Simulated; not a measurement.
Worked sum: energy of one form of H3C4 over another

Consider the energy of one form of H3C4 over another. Both forms are molecular crystals of pentalene, packed differently. The value is E(A) − E(B), in meV per atom.

A: H3C4 (Pbca), 56 atoms in the cell; this is a structure built by hand that this text hasn't matched to a measured one. Conventional cell: a = 6.768 Å, b = 9.231 Å, c = 9.087 Å, α = 90.00°, β = 90.00°, γ = 90.00°.

B: H3C4 (P2₁/c), 56 atoms in the computed cell, which is the conventional cell doubled along a; this is a structure built by hand that this text hasn't matched to a measured one. Conventional cell: a = 5.209 Å, b = 8.062 Å, c = 7.194 Å, α = 90.00°, β = 113.31°, γ = 90.00°.

Setting: static, neutral cells (PAW) whose structures rest at the PBE+D3(BJ) level. The program runs with its default PAW set. Other levels take these structures. The lattices are those relaxed with PBE+D3(BJ), so at other levels the solids can be strained. Larger cells are relaxed from a start prepared with the learned potential CHGNet, on a coarser mesh till forces fall under 0.03 eV/Å, which some starts already meet.

Total energies of the cells in eV, at zero smearing width. They compare only within one column; the weights balance every element.

```
cell             atoms  weight    r2SCAN+D4
---------------  -----  ------  -----------
A: H3C4 (Pbca)      56      +1  -8426.64925
B: H3C4 (P2₁/c)     56      −1  -8426.73366
```

r2SCAN+D4: (-8426.64925) − (-8426.73366) = 0.084 eV; dividing by 56 atoms gives 2 meV/atom.
